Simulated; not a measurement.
# The (221) surface of fcc Ir in its 1x1 cell, outermost plane spacing 0.65 Å in the ideal cut

All values below come from PBE (plane waves to 420 eV, PAW).

Set-up: 17 atoms, 10.3 Å thick at the start (thin: gaps and levels are the slab's own); mesh 14x5x1; 0.1 eV smearing; dipole correction on; all atoms relaxed; held to the start's symmetry, so lower structures may exist; no spin, no spin-orbit, no U.

- surface energy (mean of both faces): 2.62 J/m^2
- surface energy before relaxation: 2.77 J/m²
- work function of the top face: 5.19 eV
- energy released by relaxation: 0.42 eV
- cost: roughly 24 core-minutes
